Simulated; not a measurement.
Starting structure for a constructed model of the (0001) surface of hcp Re, a layer of Pt in place of the second plane (bottom of the slab: a bare face, its two planes held).

```xyz
6
Lattice="2.7757 0.0000 0.0000 -1.3879 2.4038 0.0000 0.0000 0.0000 27.5000" Properties=species:S:1:pos:R:3 pbc="T T T"
Re     1.3879     0.8013     8.2387
Re     0.0000     1.6026    10.4792
Re     1.3879     0.8013    12.7197
Re     0.0000     1.6026    14.9603
Pt     1.3879     0.8013    17.1108
Re     0.0000     1.6026    19.2613
```

The numbers are results of PBE (plane waves to 420 eV, PAW), not measurements.

Model: 6-atom slab, 11.0 Å thick at the start, 15x15x1 mesh, Fermi-Dirac 0.1 eV, dipole correction, 2 atoms held, the rest relaxed; held to the start's symmetry, so lower structures may exist; no spin, no spin-orbit, no U. Held atoms (counted from 1): 1, 2.

Which atoms move most when this structure relaxes, how far, and what energy is gained?

the energy falls by 0.17 eV. It is one candidate, not shown to be the stable structure of the face. Moves over a fifth of the largest (Å, atoms counted from 1):

| atom | Δx | Δy | Δz |
|---|---|---|---|
| Re6 | 0.00 | 0.00 | 0.20 |
| Pt5 | 0.00 | 0.00 | 0.12 |
| Re3 | 0.00 | 0.00 | 0.05 |

Path of the relaxation:

```json
[
 {"step": "1", "E − E_final (eV)": "0.166", "largest force component (eV/Å)": "1.944"},
 {"step": "2", "E − E_final (eV)": "0.110", "largest force component (eV/Å)": "1.787"},
 {"step": "3", "E − E_final (eV)": "0.001", "largest force component (eV/Å)": "0.115"},
 {"step": "4", "E − E_final (eV)": "0.000", "largest force component (eV/Å)": "0.025"},
 {"step": "5", "E − E_final (eV)": "0.000", "largest force component (eV/Å)": "0.005"}
]
```
